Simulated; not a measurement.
Start from an 8-atom supercell of Ta in the bcc (W type) structure (space group Im-3m, No. 229; a = 3.320 Å) at its relaxed geometry.

Computed with plane-wave PAW DFT at the PBE level (unnamed code 420 eV), scalar-relativistic without spin-orbit coupling, earlier PAW set.

Before the change:

```
Quantity    Result
--------  --------
Pressure  -0.1 GPa
```

One thing is altered: one Ta atom is replaced by Zr, atoms relaxed at fixed cell, starting from a slightly rattled geometry.

Tabulated Pauling electronegativity and covalent radius: Ta 1.50, 1.70 Å; Zr 1.33, 1.75 Å.

**Question.** How does this affect the largest displacement of a host atom from its site in the perfect cell?

**Answer.** The largest displacement of a host atom from its site in the perfect cell amounts to 0.00 Å. Symmetry fixes every site in this small cell, so this doesn't show how far Ta atoms would move around an isolated Zr atom.

**Question.** Predict the new pressure.

**Answer.** The pressure rises by 4.7 GPa (-0.1 GPa → 4.6 GPa).

In so small a cell the defect repeats every few ångströms: this is an ordered compound, not a dilute defect. The final runs are not spin-polarised. An odd electron count without spin: ZrTa7. The defect cell is not spin-polarised.
